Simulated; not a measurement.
AlN (wurtzite), prismatic {11-20} plane, cut in the gap of 1.57 Å between AlAlNN and AlAlNN layers, slip along <1-100>. One fault in a tilted cell, atoms relaxed along the normal alone, height of the stack held, which raises the peaks. The relaxation kept the symmetry of its start, so a lower minimum of less symmetry isn't excluded. Γ-centred 5×5×2 mesh, Fermi-Dirac smearing of 0.05 eV. On the geometry relaxed with PBE (plane waves, PAW), PBE's highest fault energy of the shifts 1/6, 1/3, 1/2 and 2/3 is 8.39 J/m². Spin-orbit coupling is left out.

**Question.** What does r2SCAN give on the same geometry, and which way does PBE differ? What does the single point cost against one with a GGA (PBEsol)?

**Answer.** 8.73 J/m²: PBE lies below it by 4 %. The others differ from it by -9 % (LDA), -6 % (PBEsol). A single point costs roughly 2 times PBEsol's, part of it from the higher plane-wave cutoff (500 eV against 420 eV). r2SCAN is a yardstick, not the exact value, and runs at PBE's lattice, where the bulk stands at -8.1 GPa in LDA, -3.4 GPa in PBEsol, -4.6 GPa in r2SCAN.
